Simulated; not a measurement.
Start of a relaxation of (In,Cd)(P,S) alloy cell CdInPS (zinc blende start), prepared with a machine-learned potential:

```yaml
crystal:
  lattice:
    - [-5.98303, 5.98170, 5.98208]
    - [5.97778, -5.97999, 5.97512]
    - [5.98274, 5.97970, -5.98036]
  atoms:
    - { symbol: Cd, position: [0.99885, 0.24092, 0.74003] }
    - { symbol: In, position: [0.01158, 0.49943, 0.51538] }
    - { symbol: Cd, position: [0.00239, 0.74920, 0.25042] }
    - { symbol: Cd, position: [0.23620, 0.98715, 0.74309] }
    - { symbol: Cd, position: [0.99537, 0.00791, 0.99447] }
    - { symbol: In, position: [0.26076, 0.27011, 0.50918] }
    - { symbol: In, position: [0.26575, 0.50389, 0.25639] }
    - { symbol: Cd, position: [0.49813, 0.74442, 0.75049] }
    - { symbol: In, position: [0.24422, 0.75414, 0.99796] }
    - { symbol: In, position: [0.49152, 0.99235, 0.48829] }
    - { symbol: In, position: [0.49219, 0.24478, 0.25253] }
    - { symbol: Cd, position: [0.74314, 0.49572, 0.74680] }
    - { symbol: Cd, position: [0.50029, 0.49992, 0.99835] }
    - { symbol: In, position: [0.75141, 0.76518, 0.49986] }
    - { symbol: Cd, position: [0.75185, 0.01231, 0.24865] }
    - { symbol: In, position: [0.74593, 0.23522, 0.99806] }
    - { symbol: S, position: [0.24754, 0.50459, 0.00392] }
    - { symbol: P, position: [0.25019, 0.75038, 0.75350] }
    - { symbol: S, position: [0.25204, 0.00585, 0.49727] }
    - { symbol: S, position: [0.50416, 0.24935, 0.00796] }
    - { symbol: P, position: [0.25086, 0.25287, 0.25240] }
    - { symbol: P, position: [0.50653, 0.50049, 0.75776] }
    - { symbol: P, position: [0.50199, 0.75424, 0.49979] }
    - { symbol: P, position: [0.74750, 0.99483, 0.99777] }
    - { symbol: P, position: [0.49510, 0.99844, 0.24667] }
    - { symbol: S, position: [0.74165, 0.24127, 0.74792] }
    - { symbol: S, position: [0.75086, 0.50108, 0.49427] }
    - { symbol: S, position: [0.00008, 0.74649, 0.99947] }
    - { symbol: S, position: [0.75341, 0.74985, 0.25296] }
    - { symbol: P, position: [0.99883, 0.99938, 0.74645] }
    - { symbol: P, position: [0.00555, 0.25053, 0.49981] }
    - { symbol: S, position: [0.00408, 0.49773, 0.25213] }
```

All values below come from PBE (plane waves to 420 eV, PAW). No spin–orbit coupling. Its k-point mesh 3×3×3, Fermi–Dirac width 0.01 eV.

Held fixed: nothing of the cell; free forces relaxed under 0.03 eV/Å.

Q: What does it relax into, and how much energy is released?

A: The energy falls by 0.113 eV, and the end has space group P1.

```yaml
crystal:
  lattice:
    - [-5.96313, 5.97617, 5.95941]
    - [5.95404, -5.97524, 5.94939]
    - [5.96259, 5.97470, -5.95848]
  atoms:
    - { symbol: Cd, position: [0.99833, 0.24129, 0.74188] }
    - { symbol: In, position: [0.01209, 0.49857, 0.51247] }
    - { symbol: Cd, position: [0.00057, 0.75417, 0.25023] }
    - { symbol: Cd, position: [0.23960, 0.99252, 0.74764] }
    - { symbol: Cd, position: [0.99336, 0.00084, 0.99184] }
    - { symbol: In, position: [0.25493, 0.26790, 0.50514] }
    - { symbol: In, position: [0.26062, 0.50221, 0.25521] }
    - { symbol: Cd, position: [0.49690, 0.74381, 0.75031] }
    - { symbol: In, position: [0.25229, 0.75859, 0.99770] }
    - { symbol: In, position: [0.49602, 0.99544, 0.49291] }
    - { symbol: In, position: [0.49381, 0.24644, 0.25106] }
    - { symbol: Cd, position: [0.74276, 0.50058, 0.75132] }
    - { symbol: Cd, position: [0.50022, 0.50266, 0.99366] }
    - { symbol: In, position: [0.75530, 0.76789, 0.50787] }
    - { symbol: Cd, position: [0.75276, 0.00614, 0.24760] }
    - { symbol: In, position: [0.74587, 0.22748, 0.99849] }
    - { symbol: S, position: [0.24642, 0.50595, 0.00465] }
    - { symbol: P, position: [0.25156, 0.75212, 0.74953] }
    - { symbol: S, position: [0.25352, 0.00677, 0.49962] }
    - { symbol: S, position: [0.50872, 0.25448, 0.00875] }
    - { symbol: P, position: [0.24693, 0.24796, 0.24528] }
    - { symbol: P, position: [0.50187, 0.49972, 0.75147] }
    - { symbol: P, position: [0.49857, 0.75244, 0.50183] }
    - { symbol: P, position: [0.74590, 0.98671, 0.99599] }
    - { symbol: P, position: [0.50233, 0.00261, 0.25160] }
    - { symbol: S, position: [0.74311, 0.24600, 0.75293] }
    - { symbol: S, position: [0.75257, 0.50186, 0.49329] }
    - { symbol: S, position: [0.00230, 0.74455, 0.99988] }
    - { symbol: S, position: [0.75094, 0.74679, 0.25295] }
    - { symbol: P, position: [0.00239, 0.00251, 0.75124] }
    - { symbol: P, position: [0.99830, 0.24648, 0.49841] }
    - { symbol: S, position: [0.99914, 0.49651, 0.24723] }
```
